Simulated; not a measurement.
A run: TaAgO3 with a change (tensor shear ε_xy = −0.67 %); PBEsol, no spin-orbit coupling.

Input:

Input:
```yaml
crystal:
  lattice:
    - [2.7278842604, 1.5627128465, 4.6011815823]
    - [-2.749070473, 1.5994084432, 4.6011815823]
    - [0.0211862126, -3.1621212896, 4.6011815823]
  atoms:
    - { symbol: Ta, position: [0, 0, 0] }
    - { symbol: Ta, position: [0.5, 0.5, 0.5] }
    - { symbol: Ag, position: [0.75, 0.75, 0.75] }
    - { symbol: Ag, position: [0.25, 0.25, 0.25] }
    - { symbol: O, position: [0.8178608757, 0.6821391243, 0.25] }
    - { symbol: O, position: [0.1821391243, 0.3178608757, 0.75] }
    - { symbol: O, position: [0.25, 0.8178608757, 0.6821391243] }
    - { symbol: O, position: [0.75, 0.1821391243, 0.3178608757] }
    - { symbol: O, position: [0.6821391243, 0.25, 0.8178608757] }
    - { symbol: O, position: [0.3178608757, 0.75, 0.1821391243] }
basis: { ecutwfc: 420, ecutrho_ratio: 4, xc_grid: 2, fft_grid_basis: typed }
kpoints: { mp_grid: { grid: [8, 8, 8] } }
hamiltonian:
  xc: pbesol
  dispersion: none
  pseudopotentials: { kind: paw }
scf: { occupations: { method: fermi_dirac, width: 0.05 }, convergence: { dr2_threshold: 0.000000001 } }
relax: { f_tol: 0.005, max_steps: 50 }
output: { forces: true, stress: true }
checkpoint: { write: state.ck, write_every: 1000 }
```

Output (explanatory and most iteration lines left out):

```
Relaxation: its limit of steps is 50 (relax.max_steps)
Pseudopotential: Ta, paw, valence charge 13
Pseudopotential: Ag, paw, valence charge 19
Pseudopotential: O, paw, valence charge 6
Crystal: 10 atoms, lattice volume = 119.525 Å³
Basis set: ecut = 420 eV, 2325 PW (Γ), exchange–correlation on 80×80×80 points (8 copies of the dense FFT grid, shifted against one another)
Bands: 60, of which v1, the nominal top of the filled ones, is band 50 counted from 1 (49 counted from 0)
Symmetry: 2 space group operations
Space group: P-1 (ITA 2), of the structure as read, at distance tolerance 4.9e-5 Å
k-points: 260 of 512
Functional: x = pbesol(κ = 0.804, μ = 0.12345679012345678), c = pbesol(β = 0.046)
SCF iter   1: F=—  HF=-38027.458399 eV  |F-HF|=—  |Δ(HF+E_count)|=         —  Δρ=1.83e-2  dr2=3.39e-1  ethr=1.77e-3  ⟨swp⟩=6.4  Hψ=55090  notcnv=0  defer=35
SCF iter   2: F=—  HF=-38027.379097 eV  |F-HF|=—  |Δ(HF+E_count)|=   7.93e-2  Δρ=3.49e-3  dr2=1.00e-2  ethr=3.39e-4  ⟨swp⟩=2.0  Hψ=27650  notcnv=0  defer=516
SCF 1 converged in 10 iterations: F = -38027.377454 eV  dr2 = 6.37e-10
relax step   1: F+E_penalty+E_count = -38027.37745449 eV  Δ(F+E_penalty+E_count) = +0.000e0 eV  max|allowed force component| = 4.123e-2 eV/Å  Δτ_max = 0.0000 Å  (10 SCF iters, accepted)
Crystal: 10 atoms, lattice volume = 119.525 Å³
SCF iter   1: F=—  HF=-38027.377820 eV  |F-HF|=—  |Δ(HF+E_count)|=         —  Δρ=2.09e-4  dr2=4.02e-5  ethr=3.79e-8  ⟨swp⟩=2.0  Hψ=44606  notcnv=0  defer=518
SCF iter   2: F=—  HF=-38027.377815 eV  |F-HF|=—  |Δ(HF+E_count)|=   5.12e-6  Δρ=1.17e-4  dr2=1.33e-5  ethr=3.79e-8  ⟨swp⟩=1.0  Hψ=15081  notcnv=0  defer=518
SCF 2 converged in 7 iterations: F = -38027.377812 eV  dr2 = 1.42e-10
relax step   2: F+E_penalty+E_count = -38027.37781183 eV  Δ(F+E_penalty+E_count) = -3.573e-4 eV  max|allowed force component| = 2.685e-2 eV/Å  Δτ_max = 0.0021 Å  (7 SCF iters, accepted)
Crystal: 10 atoms, lattice volume = 119.525 Å³
SCF iter   1: F=—  HF=-38027.378275 eV  |F-HF|=—  |Δ(HF+E_count)|=         —  Δρ=1.19e-3  dr2=6.38e-4  ethr=1.74e-5  ⟨swp⟩=2.0  Hψ=30742  notcnv=0  defer=514
SCF iter   2: F=—  HF=-38027.378249 eV  |F-HF|=—  |Δ(HF+E_count)|=   2.55e-5  Δρ=6.45e-4  dr2=2.15e-4  ethr=6.38e-7  ⟨swp⟩=1.0  Hψ=17941  notcnv=0  defer=514
SCF 3 converged in 8 iterations: F = -38027.378253 eV  dr2 = 2.04e-10
relax step   3: F+E_penalty+E_count = -38027.37825264 eV  Δ(F+E_penalty+E_count) = -4.408e-4 eV  max|allowed force component| = 5.340e-3 eV/Å  Δτ_max = 0.0170 Å  (8 SCF iters, accepted)
Crystal: 10 atoms, lattice volume = 119.525 Å³
SCF iter   1: F=—  HF=-38027.378269 eV  |F-HF|=—  |Δ(HF+E_count)|=         —  Δρ=1.39e-4  dr2=2.27e-5  ethr=4.58e-8  ⟨swp⟩=2.4  Hψ=32769  notcnv=0  defer=514
SCF iter   2: F=—  HF=-38027.378266 eV  |F-HF|=—  |Δ(HF+E_count)|=   3.80e-6  Δρ=7.27e-5  dr2=6.50e-6  ethr=2.27e-8  ⟨swp⟩=2.0  Hψ=18938  notcnv=0  defer=514
SCF 4 converged in 6 iterations: F = -38027.378265 eV  dr2 = 6.28e-10
relax step   4: F+E_penalty+E_count = -38027.37826460 eV  Δ(F+E_penalty+E_count) = -1.197e-5 eV  max|allowed force component| = 6.013e-4 eV/Å  Δτ_max = 0.0014 Å  (6 SCF iters, accepted)
SCF converged after 6 iterations
Free energy (F): -38027.378265 eV
Internal energy: -38027.378265 eV  (E = F + TS)
E sigma→0 (E₀):  -38027.378265 eV
Fermi energy:    12.753786 eV
--- Forces (eV/Å), atoms counted from 1 ---
  atom   1  Ta     0.00000000     0.00000000     0.00000000
  atom   2  Ta     0.00000000     0.00000000     0.00000000
  atom   3  Ag    -0.00003093     0.00060131     0.00003709
  atom   4  Ag     0.00003093    -0.00060131    -0.00003709
  atom   5  O     -0.00022397    -0.00037834    -0.00037384
  atom   6  O      0.00022397     0.00037834     0.00037384
  atom   7  O      0.00001800    -0.00041626     0.00020161
  atom   8  O     -0.00001800     0.00041626    -0.00020161
  atom   9  O      0.00040862     0.00026496     0.00016902
  atom  10  O     -0.00040862    -0.00026496    -0.00016902
--- Stress (GPa, compression-positive) ---
       -0.001334       1.212922      -0.461793
        1.212922      -0.019115      -0.013381
       -0.461793      -0.013381      -0.005801
  P = ⅓ Tr σ = -0.0088 GPa (-0.088 kbar)
--- Relaxed structure (4 steps of the walk, 4 accepted, 0 SCFs on fresh bases) ---
  atoms:
    - { symbol: Ta, position: [0.0, 0.0, 0.0] }
    - { symbol: Ta, position: [0.5, 0.5000000000000001, 0.5000000000000001] }
    - { symbol: Ag, position: [0.7503420270258077, 0.7502931401966003, 0.7493607596856898] }
    - { symbol: Ag, position: [0.24965797297419226, 0.2497068598033998, 0.2506392403143103] }
    - { symbol: O, position: [0.818264268344269, 0.6825117730790986, 0.24630919354625425] }
    - { symbol: O, position: [0.18173573165573095, 0.3174882269209015, 0.7536908064537458] }
    - { symbol: O, position: [0.2519105302247653, 0.8194166121784944, 0.6801681621956824] }
    - { symbol: O, position: [0.7480894697752349, 0.18058338782150613, 0.319831837804318] }
    - { symbol: O, position: [0.6837658781536643, 0.2517818708293321, 0.8158725668202326] }
    - { symbol: O, position: [0.3162341218463357, 0.748218129170668, 0.18412743317976762] }
```

With Ta present, leaving out spin-orbit coupling can change the band edges. The cells carry an imposed strain or load. No phonon test of stability was made. The cell was made from TaAgO3 (space group R-3c, No. 167; a cell from a computed database, its experimental status unchecked) by this change: tensor shear ε_xy = −0.67 %.
